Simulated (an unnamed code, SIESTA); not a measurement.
Code comparison for Cr₃Fe (P1, 4 atoms in the cell)

Self-consistent single point, at a second geometry (atoms moved at random). First geometry:

```
CELL_PARAMETERS angstrom
      0.00000     2.85276     2.85276
      2.85276     0.00000     2.85276
      2.85276     2.85276     0.00000
ATOMIC_POSITIONS crystal
  Cr 0.75000 0.75000 0.75000
  Cr 0.25000 0.25000 0.25000
  Cr 0.50000 0.50000 0.50000
  Fe 0.00000 0.00000 0.00000
```
Moments meant for the start (each program seeds them in its own way; μB, in the order of the atoms Cr Cr Cr Fe): 3.0 3.0 0.0 4.0.

Second geometry:
```yaml
crystal:
  lattice:
    - [0.00000, 2.85276, 2.85276]
    - [2.85276, 0.00000, 2.85276]
    - [2.85276, 2.85276, 0.00000]
  atoms:
    - { symbol: Cr, position: [0.75812, 0.75231, 0.74656], spin: 3.0 }
    - { symbol: Cr, position: [0.24255, 0.26267, 0.24621], spin: 3.0 }
    - { symbol: Cr, position: [0.49495, 0.47903, 0.52100] }
    - { symbol: Fe, position: [0.00438, 0.00598, 0.98623], spin: 4.0 }
```
(The spins are starting values, not results.)

Shared settings, as the unnamed code writes them: kpoints.mp_grid.grid = 8 8 8; scf.occupations.method = gaussian; scf.occupations.width = 0.136 eV. Potentials and cutoffs stand in the table.

```
code                                                                                                                       model  ΔF from the first geometry (meV/atom)  pressure (GPa)  largest force (eV/Å)  size of the net moment (μB/atom)       cutoff
------  ------------------------------------------------------------------------------------------------------------------------  -------------------------------------  --------------  --------------------  --------------------------------  -----------
SIESTA  LDA PW92, numerical atomic orbitals DZP, PseudoDojo LDA standard norm-conserving potentials (rewritten from UPF to PSML)                                   15.5          -22.78                 0.894                              0.50  grid 300 Ry
unnamed                                                                                      LDA (PW92), PAW files made with PBE                                   14.5          -19.81                 0.824                              0.47       420 eV
```

Size of the force on each atom (eV/Å): Sizes of forces hide their directions.

| code | Cr1 | Cr2 | Cr3 | Fe4 |
|---|---|---|---|---|
| SIESTA | 0.288 | 0.305 | 0.894 | 0.571 |
| unnamed code | 0.268 | 0.281 | 0.824 | 0.588 |

On the unnamed code's run: the moments end at 1.33 μB on Fe, 0.29 μB on Cr1 and Cr2, and -0.08 μB on Cr3, which is thus weakly antiparallel to the rest. Other magnetic orders are possible in this cell and aren't compared here.

The spread over the programs that give each value: ΔF from the first geometry within 1.0 meV/atom; pressure within 2.97 GPa; largest force within 0.070 eV/Å; size of the net moment within 0.03 μB/atom.

SIESTA uses small atom-centred bases, whose incompleteness enters pressures, forces and empty levels differently from a plane-wave cutoff. The unnamed code's pressure is given at a fixed set of plane waves, as the other plane-wave codes print theirs; with its correction for the finite basis it is -19.73 GPa.

The starting cell comes from a database of computed structures (which also holds hypothetical and non-ambient phases and stackings), without a prior relaxation at this level. For this run, on top of that: atoms moved at random.

Keys are those of the unnamed code.
